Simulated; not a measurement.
The reference is TlBr in the CsCl type structure (space group Pm-3m, No. 221; a = 4.053 Å). Axes: x, y, z lie along the cube axes.

Calculations: unnamed code, PBE, PAW, cutoff 420 eV, spin-orbit coupling left out.

Modification: tensor shear ε_xy = +0.86 % (engineering shear γ = 0.0172), atoms relaxed at fixed cell.

Q: What happens to the energy relative to the base?

A: The energy is nearly the same.

Q: What happens to the stress?

A: The stress (xx, yy, zz, yz, xz, xy; compression positive) amounts to (0.00, 0.00, 0.00, 0.00, 0.00, -0.09) GPa.

The cells carry an imposed strain or load. Whether these cells are dynamically stable was not tested.
